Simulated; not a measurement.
A self-consistent single point of Ga2MgO4 (Fd-3m, 14 atoms in the cell) with the unnamed code.

Method: PBE, PAW files (plane waves; the unnamed code).

The change in words: lattice scaled by 0.97. Reference geometry:
```
Mg(GaO2)2
1.0
    0.00000     4.17649     4.17649
    4.17649     0.00000     4.17649
    4.17649     4.17649     0.00000
Ga Mg O
4 2 8
Cartesian
  1.04412   1.04412   1.04412
  1.04412   3.13237   3.13237
  3.13237   1.04412   3.13237
  3.13237   3.13237   1.04412
  6.26473   6.26473   6.26473
  4.17649   4.17649   4.17649
  3.02879   3.02879   3.02879
  3.02879   5.32419   5.32419
  5.32419   3.02879   5.32419
  5.32419   5.32419   3.02879
  7.41243   7.41243   7.41243
  7.41243   5.11704   5.11704
  5.11704   7.41243   5.11704
  5.11704   5.11704   7.41243
```

Reference input (self-consistent single point, DFT, PBE, plane waves, PAW files): basis.ecutwfc = 420 eV; kpoints.mp_grid.grid = 4 4 4; hamiltonian.xc = pbe; hamiltonian.pseudopotentials = {kind: paw} (the program's default PAW files); scf.occupations.method = fermi_dirac; scf.occupations.width = 0.1 eV. This run's input differs from it in these lines:

Unnamed-code input:
```diff
@@ -2,20 +2,20 @@
   lattice:
-    - [0.000000, 4.176490, 4.176490]
-    - [4.176490, 0.000000, 4.176490]
-    - [4.176490, 4.176490, 0.000000]
+    - [0.000000, 4.051195, 4.051195]
+    - [4.051195, 0.000000, 4.051195]
+    - [4.051195, 4.051195, 0.000000]
   atoms:
-    - { symbol: Ga, position_ang: [1.044123, 1.044123, 1.044123] }
-    - { symbol: Ga, position_ang: [1.044123, 3.132368, 3.132368] }
-    - { symbol: Ga, position_ang: [3.132368, 1.044123, 3.132367] }
-    - { symbol: Ga, position_ang: [3.132367, 3.132367, 1.044123] }
-    - { symbol: Mg, position_ang: [6.264735, 6.264735, 6.264735] }
-    - { symbol: Mg, position_ang: [4.176490, 4.176490, 4.176490] }
-    - { symbol: O, position_ang: [3.028791, 3.028791, 3.028791] }
-    - { symbol: O, position_ang: [3.028791, 5.324189, 5.324189] }
-    - { symbol: O, position_ang: [5.324189, 3.028791, 5.324189] }
-    - { symbol: O, position_ang: [5.324189, 5.324189, 3.028791] }
-    - { symbol: O, position_ang: [7.412434, 7.412434, 7.412434] }
-    - { symbol: O, position_ang: [7.412434, 5.117036, 5.117036] }
-    - { symbol: O, position_ang: [5.117036, 7.412434, 5.117036] }
-    - { symbol: O, position_ang: [5.117036, 5.117036, 7.412434] }
+    - { symbol: Ga, position_ang: [1.012799, 1.012799, 1.012799] }
+    - { symbol: Ga, position_ang: [1.012799, 3.038396, 3.038396] }
+    - { symbol: Ga, position_ang: [3.038396, 1.012799, 3.038396] }
+    - { symbol: Ga, position_ang: [3.038396, 3.038396, 1.012799] }
+    - { symbol: Mg, position_ang: [6.076792, 6.076792, 6.076792] }
+    - { symbol: Mg, position_ang: [4.051195, 4.051195, 4.051195] }
+    - { symbol: O, position_ang: [2.937927, 2.937927, 2.937927] }
+    - { symbol: O, position_ang: [2.937927, 5.164463, 5.164463] }
+    - { symbol: O, position_ang: [5.164463, 2.937927, 5.164463] }
+    - { symbol: O, position_ang: [5.164463, 5.164463, 2.937927] }
+    - { symbol: O, position_ang: [7.190061, 7.190061, 7.190061] }
+    - { symbol: O, position_ang: [7.190061, 4.963524, 4.963524] }
+    - { symbol: O, position_ang: [4.963524, 7.190061, 4.963524] }
+    - { symbol: O, position_ang: [4.963524, 4.963524, 7.190061] }
 basis:
```

Output, abridged:

```
SCF iter   1: F=—  HF=-23530.470266 eV  |F-HF|=—  |Δ(HF+E_count)|=         —  Δρ=1.23e-1  dr2=1.05e1  ethr=3.10e-3  ⟨swp⟩=5.9  Hψ=2473  notcnv=0  defer=4
all-band conjugate gradients solve this SCF's bands
preconditioner: auto → Resta (q_TF=auto, 2.682 Å⁻¹)
SCF iter   2: F=—  HF=-23527.968886 eV  |F-HF|=—  |Δ(HF+E_count)|=    2.50e0  Δρ=5.50e-2  dr2=2.11e0  ethr=3.10e-3  ⟨swp⟩=2.0  Hψ=1163  notcnv=0  defer=55
   [... lines left out ...]
SCF iter   6: F=—  HF=-23527.404758 eV  |F-HF|=—  |Δ(HF+E_count)|=   2.00e-3  Δρ=5.51e-4  dr2=3.90e-4  ethr=5.75e-6  ⟨swp⟩=2.0  Hψ=915  notcnv=0  defer=55
SCF iter   7: F=—  HF=-23527.405104 eV  |F-HF|=—  |Δ(HF+E_count)|=   3.46e-4  Δρ=1.85e-4  dr2=3.42e-5  ethr=3.25e-7  ⟨swp⟩=2.0  Hψ=1017  notcnv=0  defer=55
SCF iter   8: F=—  HF=-23527.405144 eV  |F-HF|=—  |Δ(HF+E_count)|=   4.05e-5  Δρ=3.86e-5  dr2=1.82e-6  ethr=2.85e-8  ⟨swp⟩=2.0  Hψ=1049  notcnv=0  defer=55
SCF iter   9: F=-23527.405147 eV  HF=-23527.405147 eV  |F-HF|=9.00e-8  |Δ(HF+E_count)|=   3.31e-6  Δρ=6.90e-6  dr2=6.81e-8  ethr=8.33e-11  ⟨swp⟩=9.5  Hψ=3277  notcnv=0
SCF 1 converged in 9 iterations: F = -23527.405147 eV  dr2 = 6.81e-8
Free energy (F): -23527.405147 eV
Internal energy: -23527.405147 eV  (E = F + TS)
E sigma→0 (E₀):  -23527.405147 eV
Fermi energy:    11.195310 eV
--- Forces (eV/Å), atoms counted from 1 ---
  atom   1  Ga     0.00000000    -0.00000000     0.00000000
  atom   2  Ga     0.00000000    -0.00000000    -0.00000000
  atom   3  Ga     0.00000000    -0.00000000     0.00000000
  atom   4  Ga     0.00000000     0.00000000     0.00000000
  atom   5  Mg     0.00000000    -0.00000000     0.00000000
  atom   6  Mg     0.00000000    -0.00000000     0.00000000
  atom   7  O      0.83684206     0.83684206     0.83684206
  atom   8  O      0.83684206    -0.83684206    -0.83684206
  atom   9  O     -0.83684206     0.83684206    -0.83684206
   [... lines left out ...]
  atom  14  O      0.83684206     0.83684206    -0.83684206
--- Stress (GPa, compression-positive) ---
       29.876458       0.000000      -0.000000
        0.000000      29.876458       0.000000
       -0.000000      -0.000000      29.876458
  P = ⅓ Tr σ = 29.8765 GPa (298.765 kbar)
  The stress holds the Pulay correction. Without it, at fixed plane waves, as pw.x and ABINIT print it: P = 29.4056 GPa
```

The run converged in 9 iterations. Against the reference run the free energy goes up by 101 meV/atom, the pressure goes from 7.48 to 29.88 GPa, the largest force goes from 0.726 to 1.449 eV/Å and the gap on the mesh goes from 3.411 to 4.171 eV.

The starting cell was generated: these elements placed on a structure prototype, without a prior relaxation; it need not be a known phase or ordering of this composition. Its lattice was rescaled by a random factor within 2.5 % of one. For this run, on top of that: lattice scaled by 0.97. Forces in this geometry exceed 1 eV/Å. The unnamed code's pressure includes its estimate of the finite-basis (Pulay) stress.
